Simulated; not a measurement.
```xyz
28
Lattice="3.9412 0.0000 0.0000 0.0000 3.9412 0.0000 0.0000 0.0000 44.2951" Properties=species:S:1:pos:R:3 pbc="T T T"
Ba     0.0000     0.0000     0.0000
O      1.9706     1.9706     0.0000
Ag     1.9706     1.9706     2.3741
Br     0.0000     0.0000     3.2409
Ag     0.0000     0.0000     6.6935
Br     1.9706     1.9706     6.4996
Ag     1.9706     1.9706     9.5314
Br     0.0000     0.0000     9.7160
Ag     0.0000     0.0000    12.8335
Br     1.9706     1.9706    12.7941
Ag     1.9706     1.9706    15.8751
Br     0.0000     0.0000    15.9407
Ag     0.0000     0.0000    19.0367
Br     1.9706     1.9706    19.0358
Ag     1.9706     1.9706    22.1475
Br     0.0000     0.0000    22.1475
Ag     0.0000     0.0000    25.2584
Br     1.9706     1.9706    25.2593
Ag     1.9706     1.9706    28.4200
Br     0.0000     0.0000    28.3544
Ag     0.0000     0.0000    31.4616
Br     1.9706     1.9706    31.5010
Ag     1.9706     1.9706    34.7637
Br     0.0000     0.0000    34.5791
Ag     0.0000     0.0000    37.6016
Br     1.9706     1.9706    37.7955
Ag     1.9706     1.9706    41.9210
Br     0.0000     0.0000    41.0542
```

Computed with PBE (plane waves to 420 eV, PAW). Scalar-relativistic, without spin–orbit coupling; PBE gaps are too small against experiment. Its k-point mesh 6×6×1, Fermi–Dirac width 0.01 eV.

This cell holds two materials in layers. Name them, and give its gap.

A (001) superlattice of 1 layers of BaO and 13 of AgBr (both in the rock salt type), in-plane lattice that of BaO; the cell holds Ba1O1Ag13Br13.
| Item | Value |
|---|---|
| strain of bulk AgBr held on this lattice, in plane and along the normal | -4.56 %, then +6.85 % |
| PBE gap of the superlattice over the mesh and listed points off it | under 0.05 eV |
